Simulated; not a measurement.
Results of PBEsol (PAW) for ZnSnP₂ (I-42d, No. 122, 8 atoms in the cell; start mp-4175).

Numerical settings: plane-wave cutoff 520 eV, 8×8×8 k mesh, Fermi–Dirac smearing 0.01 eV, scalar-relativistic PAW data made under PBE.

Cell (relaxed at this level):

```cif
data_P8Sn4Zn4
_chemical_formula_sum 'Zn4 Sn4 P8'
_space_group_name_H-M_alt 'I-42d'
_space_group_IT_number 122
_space_group_name_Hall 'I -4 2bw'
_cell_length_a 5.62147
_cell_length_b 5.62147
_cell_length_c 11.28270
_cell_angle_alpha 90.000
_cell_angle_beta 90.000
_cell_angle_gamma 90.000
loop_
_atom_site_label
_atom_site_type_symbol
_atom_site_symmetry_multiplicity
_atom_site_Wyckoff_symbol
_atom_site_fract_x
_atom_site_fract_y
_atom_site_fract_z
_atom_site_occupancy
Zn1 Zn 4 a 0.00000 0.00000 0.00000 1
Sn1 Sn 4 b 0.00000 0.00000 0.50000 1
P1 P 8 d 0.22546 0.25000 0.12500 1
```
(The calculation used a cell of 8 atoms; values per cell refer to that cell.)

**Question.** Give the computed band gap and bulk modulus.

**Answer.** 
- band gap: 0.79 eV (on the SCF k mesh)
- bulk modulus: 73.2 GPa

Note: the relaxation could not lower the start's symmetry, so the cell can be a saddle point above a distorted one; the bulk modulus is −V dP/dV from two relaxed cells at ±2 % in volume.

Spin–orbit coupling is not included.

A start named mp-… is a Materials Project structure, which need not be a measured phase.

The program is a quantum-chemistry and plane-wave code.
